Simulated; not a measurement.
Functionals compared on the (111) surface of rock-salt ZrC in its 1x1 cell (cut with top plane Zr, bottom plane C), outermost plane spacing 1.36 Å in the ideal cut, in the program (plane waves, PAW). The structure was relaxed with PBE; the other rows are single points on it, each with its references at the same level. Cutoff 420 eV (500 eV for r2SCAN). The surface energy is the mean of two unlike faces.

Set-up: 8 atoms, C4Zr4, 9.5 Å thick at the start (thin: gaps and levels are the slab's own); mesh 13x13x1; 0.1 eV smearing; dipole correction on; all atoms relaxed; symmetry of the start imposed; no spin, no spin-orbit, no U. These notes are the PBE run's.

| functional | surface energy (J/m²) | work function of the top face (eV) | rough cost of the single point |
|---|---|---|---|
| PBE | 4.90 | 4.38 | – |
| LDA | 5.27 | 4.54 | about 17 core-seconds (a rough figure) |
| PBEsol | (withheld) | (withheld) | roughly 17 core-seconds |
| RPBE | 4.72 | 4.28 | roughly 17 core-seconds |
| r2SCAN | 5.33 | 4.53 | around 30 core-seconds (rough) |

Q: Complete the blanks.

A: 
- PBEsol, surface energy (J/m²): 5.14
- PBEsol, work function of the top face (eV): 4.44

The program is an electronic-structure code.
